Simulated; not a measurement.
```yaml
crystal:
  lattice:
    - [3.20577, 0.00000, 0.00000]
    - [-1.60289, 2.77628, 0.00000]
    - [0.00000, 0.00000, 21.35000]
  atoms:
    - { symbol: B, position: [0.33333, 0.66667, 0.41745] }
    - { symbol: P, position: [0.66667, 0.33333, 0.41661] }
    - { symbol: Al, position: [0.00000, 0.00000, 0.58268] }
    - { symbol: N, position: [0.33333, 0.66667, 0.58326] }
```

Methods: PBE+D3(BJ) (plane waves to 420 eV, PAW); HSE06 (plane waves to 420 eV, PAW). Geometries and values that name no level are of the first. No spin–orbit coupling; PBE gaps are too small against experiment. Its k-point mesh 12×12×1, Fermi–Dirac width 0.01 eV. HSE06 ran on meshes of its own (9×9×1); its edges and gaps are taken over the mesh and over extra points off it, mostly where PBE has its edges. A dipole correction is on.

Problem. Name the layers and their stacking, and give its binding, gap and band alignment.

Solution. AlN-ML (1×1) on BP-ML (1×1), started at parallel, shifted by (2/3,1/3) (BP-ML is planar boron phosphide; facing N atop B, held by symmetry; BP-ML and AlN-ML a predicted or substrate-bound sheet, here free; layers strained to one cell).
The step of the vacuum level across the stack (top less bottom) is -0.12 eV and the in-plane strain of AlN-ML against the same sheet relaxed alone is +2.7 %. The interaction energy of the frozen layers is -17.4 meV/Å² and the interaction energy without the D3 term at this geometry is +2.9 meV/Å². The PBE gap over the mesh and listed points off it is 1.05 eV, direct, the valence and conduction edges under the vacuum level of the lower face comes out as 5.20 and 4.15 eV and the HSE06 gap at the same geometry is 1.52 eV. The valence and conduction offsets, upper less lower, from the shift of the potential inside the sheets is -0.33 and +1.43 eV. The pair of offsets from the separate layers' vacuum levels is -0.14 and +1.62 eV. The alignment comes out as type I (straddling).
